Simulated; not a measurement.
**(Si)4/(Ge)2 zinc blende (110) superlattice on Si**

A (110) superlattice of 4 layers of Si and 2 of Ge (both in the diamond structure, which is zinc blende with a single element), in-plane lattice that of Si; the cell holds Si8Ge4.

Method: PBE (plane waves to 420 eV, PAW). Spin–orbit coupling is left out; PBE gaps are too small against experiment. Its k-point mesh 8×6×3, Fermi–Dirac width 0.01 eV.

| Property | Result |
|---|---|
| period | 11.89 Å |
| in-plane lattice vector | 3.869 Å |
| strain of bulk Ge held on this lattice, in plane and along the normal | about -5 % along both in-plane directions, then about +3 % |
| PBE gap of the superlattice over the mesh and listed points off it | 0.16 eV |

```
GeSi2
1.0
    3.86904     0.00000     0.00000
    0.00000     5.46735     0.00000
    0.00000     0.00000    11.88704
Si Ge
8 4
Direct
  0.00000   0.00242   0.00044
  0.50000   0.24758   0.00044
  0.50000   0.50091   0.16164
  0.00000   0.74909   0.16164
  0.00000   0.00091   0.32377
  0.50000   0.24909   0.32377
  0.50000   0.50242   0.48497
  0.00000   0.74758   0.48497
  0.00000   0.99141   0.65396
  0.50000   0.25859   0.65396
  0.50000   0.49141   0.83145
  0.00000   0.75859   0.83145
```
